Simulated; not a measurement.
The reference is LiOsO3 (space group R3c, No. 161; a cell from a computed database, its experimental status unchecked).

```
CELL_PARAMETERS angstrom
      2.51482     1.45193     4.40634
     -2.51482     1.45193     4.40634
      0.00000    -2.90386     4.40634
ATOMIC_POSITIONS crystal
  Li 0.71501 0.71501 0.71501
  Li 0.21501 0.21501 0.21501
  Os 0.50002 0.50002 0.50002
  Os 0.00002 0.00002 0.00002
  O  0.38073 0.12075 0.75566
  O  0.75566 0.38073 0.12075
  O  0.12075 0.75566 0.38073
  O  0.25566 0.62075 0.88073
  O  0.88073 0.25566 0.62075
  O  0.62075 0.88073 0.25566
```

Cartesian axes are those of the cell as printed.

Level of theory: PBEsol, without spin-orbit coupling.

Modification: the cell is scaled by 0.9859 in all directions, atoms relaxed at fixed cell.

**Question.** Predict the stress tensor and what it implies for the stiffness.

**Answer.** Stress of the strained cell less that of the base (GPa, compression positive):
```
    7.7     0.0     0.0
    0.0     7.7     0.0
    0.0     0.0     8.3
```

Then B = −ΔP/(ΔV/V₀) with ΔV/V₀ = -0.0417 gives secant stiffness values (nonlinear terms included at this strain): B (at held cell shape, above the free-shape value) ≈ 189 GPa.

As a check, the harmonic strain energy ½ V₀ σ:ε is 10 meV/atom; the computed energy rise is 9.6 meV/atom.

No phonon test of stability was made. Seeded moments were not kept for the base. No Hubbard U is applied, and correlation can decide whether such a compound is a metal. The final runs are not spin-polarised.
